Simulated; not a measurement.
**Hypothetical rutile SnS2, element substitutions**

Take SnS$_{2}$ in the rutile structure (space group P4_2/mnm, No. 136; a = 6.2005 Å, c = 3.8065 Å; a hypothetical phase, not in the database extracts checked) as the base.

Each row replaces one element on all its sites; cell and atoms are relaxed.

Levels (PAW, earlier PAW set): PBE (420 eV, no SOC); PBEsol (420 eV, spin-orbit coupling left out).

The base cell above is that of PBE; each level relaxes its own structures.

```tsv
case	lattice parameter a, PBE	lattice parameter a, PBEsol
S → Pt	10.572 bohr	___
Sn → Si	10.861 bohr	10.509 bohr
Sn → Ge	11.327 bohr	___
```

Q: Some entries are withheld; estimate them.

A: 
- S → Pt, lattice parameter a, PBEsol: 10.390 bohr
- Sn → Ge, lattice parameter a, PBEsol: 10.931 bohr

PBE lies above PBEsol in every row, by 0.182 bohr to 0.396 bohr. They put the cases in the same order.

Whether these cells are dynamically stable was not tested. As relaxed here, SnPt2, SiS2 and GeS2 are hypothetical phases, not in the database extracts checked. All final runs are without spin polarisation. SnPt2 changed shape or symmetry markedly on relaxing and may have left the parent's structure type.
